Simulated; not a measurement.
**GaAs: pressure series**

Start from GaAs in a dense, metallic β-tin-like structure (space group I-4m2, 2 atoms a cell), not the usual semiconducting zinc blende.

Cell and atoms are relaxed at each pressure.

All numbers come from PBEsol, PAW, 420 eV (spin-orbit coupling left out).

Notes on the quantities. enthalpy: H = E + PV relative to the base's energy.

```tsv
case	volume per atom	enthalpy
base	18.29 Å³	–
P = 0.3 GPa	18.21 Å³	+0.03 eV/atom
P = 0.7 GPa	18.12 Å³	+0.08 eV/atom
P = 1.5 GPa	17.94 Å³	+0.17 eV/atom
P = 3 GPa	17.64 Å³	+0.34 eV/atom
P = 5 GPa	17.28 Å³	+0.55 eV/atom
P = 7.5 GPa	16.88 Å³	+0.82 eV/atom
```

Relaxations keep the symmetry of their start, so a distortion to a lower symmetry or another phase is not found.
